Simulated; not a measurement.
## VO2, pressure series

The reference is VO2 in the rutile structure (space group P4_2/mnm, No. 136; a = 4.540 Å, c = 2.830 Å; ferromagnetic).

Cell and atoms are relaxed at each pressure.

The values are results of DFT with r2SCAN, PAW potentials and a 500 eV plane-wave cutoff, spin-orbit coupling left out, not measurements.

| case | c/a ratio | largest site moment | volume per atom |
|---|---|---|---|
| base | 0.623 | 0.89 μB | 9.72 Å³ |
| pressure −2 GPa | 0.623 | 0.89 μB | 9.81 Å³ |
| pressure −1 GPa | 0.623 | 0.89 μB | 9.76 Å³ |
| pressure 3 GPa | 0.624 | 0.88 μB | 9.61 Å³ |
| pressure 7 GPa | 0.625 | 0.87 μB | 9.47 Å³ |
| pressure 15 GPa | 0.625 | 0.85 μB | [?] |
| pressure 30 GPa | 0.626 | 0.82 μB | 8.84 Å³ |
| pressure 50 GPa | 0.627 | 0.79 μB | 8.43 Å³ |
| pressure 75 GPa | 0.626 | 0.76 μB | 8.03 Å³ |
| pressure 100 GPa | 0.626 | 0.74 μB | 7.70 Å³ |

Task: Complete the table.

Result: 
- pressure 15 GPa, volume per atom: 9.22 Å³

Other magnetic orders, which the real material may have, were not ruled out. Load acts through the strain it causes; cell and atoms are relaxed under it. Whether these cells are dynamically stable was not tested. Competing high-pressure phases were not computed. No Hubbard U is applied, and correlation can decide whether such a compound is a metal.
